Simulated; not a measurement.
Structure of amorphous Zr₂₀O₄₁Cu₂ (periodic cell):

```xyz
63
Lattice="9.5431 -0.0456 -0.0154 -0.0456 9.5447 0.0516 -0.0154 0.0516 8.8642" Properties=species:S:1:pos:R:3 pbc="T T T"
Zr     0.5692     3.8412     3.5247
Zr     0.0289     1.4872     6.1983
Zr     0.0024     5.3940     0.1937
Zr     6.9827     8.5757     0.9112
Zr     2.8891     8.9638     6.1099
Zr     4.8620     1.6433     1.6062
Zr     2.0463     5.4879     6.6209
Zr     8.5927     1.8204     0.4068
Zr     5.6391     6.8554     6.3035
Zr     1.8138     1.0423     2.6274
Zr     4.6607     8.1595     3.2673
Zr     6.2787     3.9008     7.7321
Zr     4.0002     7.3462     0.1281
Zr     0.7230     8.6420     8.5531
Zr     2.7969     2.6099     7.9867
Zr     1.5885     7.0171     2.9146
Zr     8.5574     5.9882     5.2034
Zr     8.2675     9.1183     3.8650
Zr     4.0221     2.5445     4.8024
Zr     6.5055     0.5793     6.8803
O      8.2456     4.7131     3.6348
O      8.2728     9.5103     8.0920
O      2.9100     1.7403     1.0303
O      4.6744     9.0223     1.2868
O      2.3940     2.9369     3.6557
O      2.6959     8.1023     4.2290
O      2.6700     1.4749     6.1705
O      6.0722     6.9399     1.6724
O      4.9801     9.0218     5.6195
O      1.7687     6.7641     8.5807
O      3.7980     0.7958     3.3894
O      8.6097     0.1638     1.7504
O      0.3158     2.5068     1.9756
O      7.8724     2.3572     7.3076
O      4.6727     3.1078     8.8498
O      5.0677     6.4573     4.3533
O      0.8297     1.4877     8.2180
O      7.9164     4.0073     0.2826
O      5.2229     5.7318     8.0718
O      3.4493     6.8226     2.0226
O     -0.0177     5.8136     6.9814
O      5.2535     2.9712     3.1563
O      1.4816     8.7793     1.7421
O      6.5160     1.1956     0.4105
O      3.4939     6.9653     6.6744
O      6.4311     9.2397     3.0281
O      0.4955     0.7818     4.1861
O      3.3546     3.9758     6.2598
O      5.8564     8.3106     7.9506
O      6.8669     5.1218     6.1805
O      8.7688     7.1937     0.4522
O      5.4241     2.2696     6.4268
O      0.2975     3.2841     5.4894
O      2.9227     9.0311     8.1645
O      7.7817     0.7696     5.3551
O      0.9447     5.2786     2.0081
O      9.2339     7.3881     3.6558
O      0.8367     8.8636     6.5121
O      1.5944     4.1582     8.2293
O      1.3041     5.6401     4.6544
O      7.4313     7.6492     5.4764
Cu     7.1865     5.7006     2.4644
Cu     5.2155     4.7664     3.5980
```

Method: PBE, scalar-relativistic without spin-orbit coupling (plane waves to 420 eV, PAW).

It comes from a melt-quench run on a machine-learned potential (CHGNet), relaxed afterwards by DFT. O atoms were pushed apart under 1.9 Å during the dynamics, to hinder bonds among them. The hot cell started wider than the set density and was brought back towards it in steps. It is the lowest in DFT energy of 2 quenches. It is a model cell: composition and starting density were chosen by hand, and all elements were melted together. No dispersion term was used. Its density started from a set value of 5.36 and ended at 5.36 g/cm³. The simulated quench (nominally 300 K/ps over its main leg) is rapid and tends to freeze in more defects than a deposited or slowly cooled glass has. A cell of this size samples the disorder only roughly. The volume was held where the preparation left it and the shape relaxed, at a PBE pressure of 0.4 GPa. Stress components on the final sampling reach 0.8 GPa. Cycles of charging lowered its energy after that relaxation.

Cut-offs for bonds: Zr-Zr 3.41 Å, Zr-O 2.76 Å, Zr-Cu 3.16 Å, O-O 1.58 Å, O-Cu 2.38 Å, Cu-Cu 2.90 Å. Two cations that share two anions don't count as bonded, nor two that share one unless they lie closer than Zr-Zr 3.32 Å, Zr-Cu 3.07 Å, Cu-Cu 2.82 Å.

Task: Give the coordination numbers, mean bond lengths and angles.

Result: 
Mean coordination of Zr by anions: 6.60 (12 with 6, 4 with 7, 4 with 8); 1 close contacts or bonds to cations besides
Mean coordination of O: 3.32 (1 with 2, 27 with 3, 12 with 4, 1 with 5)
Mean coordination of Cu by anions: 2.00 (2 with 2); 3 close contacts or bonds to cations besides
Mean Zr-O bond: 2.175 Å (spread 0.134 Å, 132 counted)
Mean O-Cu bond: 1.854 Å (spread 0.007 Å, 4 counted)
Mean Cu-Cu close contact: 2.458 Å (spread 0.000 Å, 1 counted)
Bond angle at Zr (close contact to Cu included): mean 101.6°, spread 29.6°
Bond angle at O: mean 112.1°, spread 19.4°
Angle at Cu between all neighbours, close contacts to Cu and Zr included: mean 113.0°, spread 38.7° (the O-Cu-O angles alone are nearly linear)
